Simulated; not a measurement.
Substrate model: wurtzite AlN(10-10), 3x2 cell, 3 double layers, lowest double layer fixed; cell 9.3 x 10.0 Å; about 6 Å thick over the host's atoms, 24 atoms held. Level of theory: PBE-D3(BJ) (plane waves to 420 eV, PAW). Sampling: 1x1x1 k points. The slab states were run without spin polarisation. No Hubbard U. A thicker slab, a larger cell or a denser mesh can move such energies by a tenth of an eV or more. No zero-point or entropy terms are included. Each state was relaxed from one prepared geometry.

One DMZ a cell is brought to wurtzite AlN(10-10). Relaxed result near the molecule:

| atom | x (Å) | y (Å) | z (Å) |
|---|---|---|---|
| N(0) | 0.101 | 1.884 | 7.294 |
| Al(2) | 1.609 | 2.423 | 6.256 |
| N(3) | 1.500 | 4.329 | 6.386 |
| N(12) | 0.000 | 6.910 | 7.197 |
| Al(13) | -0.055 | 5.118 | 7.198 |
| N(24) | 3.093 | 1.842 | 7.175 |
| Al(26) | 4.681 | 2.463 | 6.464 |
| N(27) | 4.624 | 4.349 | 6.413 |
| N(36) | 3.098 | 6.810 | 7.227 |
| Al(37) | 3.050 | 4.994 | 7.285 |
| Al(50) | -1.537 | 2.479 | 6.479 |
| N(51) | -1.558 | 4.360 | 6.369 |
| Zn(b0) | 1.110 | 3.271 | 8.542 |
| C(b1) | -0.445 | 4.478 | 9.284 |
| H(b2) | -0.806 | 5.521 | 9.196 |
| H(b3) | -1.318 | 3.815 | 9.353 |
| H(b4) | 0.047 | 4.507 | 10.271 |
| C(b5) | 2.927 | 4.186 | 9.301 |
| H(b6) | 4.002 | 3.976 | 9.158 |
| H(b7) | 2.804 | 5.098 | 9.899 |
| H(b8) | 2.699 | 3.341 | 9.988 |

Q: What is the adsorption energy against the free DMZ and the slab before, and how much of it is dispersion?

A: -1.33 eV (negative: bound); the D3 term gives -0.79 eV of it. Bonds to the surface: N(0)-Zn(b0) 2.12 Å, Al(2)-Zn(b0) 2.49 Å, Al(13)-Zn(b0) 2.56 Å, Al(13)-C(b1) 2.22 Å, Al(37)-C(b5) 2.18 Å.

Here DMZ is dimethylzinc.
